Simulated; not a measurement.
Base system: ZnSe in the zinc blende structure (space group F-43m, No. 216).

```
ZnSe
1.0
    0.00000     2.83278     2.83278
    2.83278     0.00000     2.83278
    2.83278     2.83278     0.00000
Zn Se
1 1
Cartesian
  0.00000   0.00000   0.00000
  1.41639   1.41639   1.41639
```

Cartesian axes are those of the cell as printed.

All numbers come from r2SCAN (PAW, spin-orbit coupling left out).

For the base:

| Property | Result |
|---|---|
| Valley order | Γ 1.87 eV; L along ⟨111⟩ 3.05 eV; X along ⟨100⟩ 3.34 eV |
| Pressure | -0.01 GPa |
| Electron mass | 0.12 mₑ (at Γ) |

The change: uniaxial strain ε_zz = +1.00 %, all other strain components held at zero; the atoms relax in the strained cell.

Q: Estimate the effect on the valley order, pressure and electron mass.

A: The valley order (the lowest conduction-band minima on the path, energy above the VBM, named in the base's zone) becomes Γ 1.81 eV; L along [111] 3.02 eV, with the X valleys not listed for the strained cell (base: Γ 1.87 eV; L along ⟨111⟩ 3.05 eV; X along ⟨100⟩ 3.34 eV); the pressure (mean of the normal stresses, compression positive) drops by 0.637 GPa (-0.01 GPa → -0.64 GPa); the electron mass is still 0.12 mₑ (at Γ).

The levels and masses belong to the bands next to the band gap. Effective masses come from finite differences of ±0.01 Å⁻¹. Stability against distortions was not tested.
